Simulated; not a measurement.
**Worked sum: energy of the reaction between neutral defects in C (diamond, Fd-3m)**

Consider the energy of the reaction between neutral defects in C (diamond, Fd-3m). Reaction: 3/2 cell C → cell A + 1/2 cell B. The sign is products less reactants.

A: a supercell of 216 sites of C (diamond, Fd-3m) with N on a C site (3 C at 1.48 Å); an odd number of electrons; spin state with PBE: parallel moments, net moment 1.0 μB a cell.

B: a supercell of 216 sites of C (diamond, Fd-3m) with N on a C site (1 C at 1.41 Å and 3 Si at 1.72 Å); three times Si on a C site (1 N at 1.72 Å and 3 C at 1.75 Å); the closest two of these centres are 1.7 Å apart, the farthest 2.5 Å; an odd number of electrons; spin state with PBE: net moment 1.0 μB a cell.

C: a supercell of 216 sites of C (diamond, Fd-3m) with N on a C site (2 C at 1.44 Å and 1 Si at 1.66 Å); Si on a C site (1 N at 1.66 Å and 3 C at 1.74 Å); the closest two of these centres are 1.7 Å apart; an odd number of electrons; spin state with PBE: parallel moments, net moment 1.0 μB a cell.

The program with PAW potentials; structures come from PBE relaxations, nuclei static, no net charge. The program runs with its default PAW set. Other levels take these structures. The lattices are those relaxed with PBE, so at other levels the solids can be strained. Larger cells are relaxed from a start prepared with the learned potential CHGNet, on a coarser mesh till forces fall under 0.03 eV/Å, which some starts already meet. A dispersion term (D3(BJ), or D4 for r2SCAN) was computed beside these levels and is taken off wherever the name lacks it. The PAW files were made for PBE and serve at the other functionals too. Space groups of crystals are read within 0.01 Å. Spin states are those reached from the starting moments, not proven ground states. Cell B has symmetry R3m within 0.02 Å and got no random move, so less symmetric positions, which may lie lower, weren't tried.

Total energies of the cells in eV, at zero smearing width. They compare only within one column; the weights balance every element.

| cell | atoms | weight | r2SCAN |
|---|---|---|---|
| A: C:N_C | 216 | +1 | -54465.28506 |
| B: C:N_C + 3 Si_C | 216 | +1/2 | -55618.76553 |
| C: C:N_C + Si_C | 216 | −3/2 | -54849.97994 |

r2SCAN: (-54465.28506) + 1/2 × (-55618.76553) − 3/2 × (-54849.97994) = 0.302 eV.

What follows from the r2SCAN value: Per mole of the reaction as written, 0.302 eV × 96.485 = 29.1 kJ.
